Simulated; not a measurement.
**A computed series for CdSiP2: pressure series**

Take CdSiP2 in the chalcopyrite structure (space group I-42d, No. 122; a = 5.644 Å, c = 10.500 Å) as the base.

Cell and atoms are relaxed at each pressure.

Level of theory: PBEsol, without spin-orbit coupling, earlier PAW set.

Computed cases, in order: pressure −2 GPa; pressure −1 GPa; 0 GPa (base); pressure 0.9 GPa; pressure 2.1 GPa; pressure 4.5 GPa; pressure 9 GPa; pressure 15 GPa; pressure 22.5 GPa; pressure 30 GPa.

Problem. Between which two neighbouring cases does the band gap open or close?

Solution. Between pressure 22.5 GPa (0.54 eV) and pressure 30 GPa (zero). The gap doesn't close smoothly within the chalcopyrite structure: in the relaxation at 30 GPa the cell collapses into a different, much denser structure, which has no gap. The whole series: pressure −2 GPa: 1.30 eV; pressure −1 GPa: 1.27 eV; 0 GPa (base): 1.24 eV; pressure 0.9 GPa: 1.21 eV; pressure 2.1 GPa: 1.18 eV; pressure 4.5 GPa: 1.11 eV; pressure 9 GPa: 0.99 eV; pressure 15 GPa: 0.81 eV; pressure 22.5 GPa: 0.54 eV; pressure 30 GPa: zero.

A case with no gap was solved on a k-mesh chosen for an insulator, which is coarse for it. At 30 GPa c is shorter than a, while in the base it is nearly twice as long, so this case is no longer chalcopyrite, though the space group is kept. Load acts through the strain it causes; cell and atoms are relaxed under it. No phonon test of stability was made. Other competing high-pressure phases were not computed, so 30 GPa is not a transition pressure. All final runs are without spin polarisation.
